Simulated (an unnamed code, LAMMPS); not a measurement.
## Amorphous carbon, 1000 atoms, cooled at 50 K/ps under 6 GPa

Cell 20.98 × 20.98 × 20.98 Å, C1000, 1000 atoms. Prepared with LCBOP (C.lcbop) (LAMMPS): heated to 4700 K at 1.8 g/cm3, cooled to 500 K at 50 K/ps under 6 GPa, released and minimised. 

Calculation: PBE, support functions at accuracy medium on the grid of 420 eV (PAW; the unnamed code).

Basis: localised support functions (accuracy medium) on a full density matrix. k-points: zone centre alone; occupations: Fermi-Dirac, 0.050 eV; spin polarisation not allowed. Scalar-relativistic, no spin-orbit coupling.

The relaxation was stopped after a set number of steps, with force components up to 1.285 eV/Å left.

```json
{
 "energy over the perfect crystal(s), per atom": "0.680 eV/atom",
 "electronic_character_of_the_cell": "no gap resolved at this smearing",
 "coordination (neighbours within 1.676 Å)": "3.4 % 2-fold, 89.8 % 3-fold, 6.8 % 4-fold",
 "C-C bonds, mean ± spread": "1.454 ± 0.062 Å",
 "bond angles, mean ± spread": "117.9° ± 13.4°",
 "pressure": "1.69 GPa",
 "cost_of_the_final_run": "very roughly 2.4 core-hours, 18 SCF iterations, 17 GiB"
}
```
